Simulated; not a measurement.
```xyz
2
Lattice="1.7986 1.0384 5.0363 -1.7986 1.0384 5.0363 0.0000 -2.0768 5.0363" Properties=species:S:1:pos:R:3 pbc="T T T"
As     0.0000     0.0000     3.1986
As     0.0000     0.0000    11.9103
```

The cell was generated from a structure type, relaxed within its symmetry, and is hypothetical: it has the structure type of grey arsenic, but its layers lie much farther apart than in that semimetal. It was run as an insulator (fixed occupations), and its frequencies are those of weakly coupled layers, not of grey arsenic.

Problem. List the harmonic phonon frequencies (cm⁻¹; finite displacements on a 6×6×6 mesh, r2SCAN functional, plane-wave PAW, k mesh 6×6×6) at q = (-0.500, -0.500, -0.500), (0.167, 0.167, -0.333), (0.167, 0.167, -0.167), in fractions of this cell's reciprocal vectors. At Γ leave out the LO-TO shift.

Solution. 
- (-0.500, -0.500, -0.500): 14, 14, 25, 247, 247, 311
- (0.167, 0.167, -0.333): 74, 79, 108, 227, 232, 272
- (0.167, 0.167, -0.167): 46, 70, 119, 229, 235, 273

The PAW data sets were generated under PBE and serve the other functionals too.
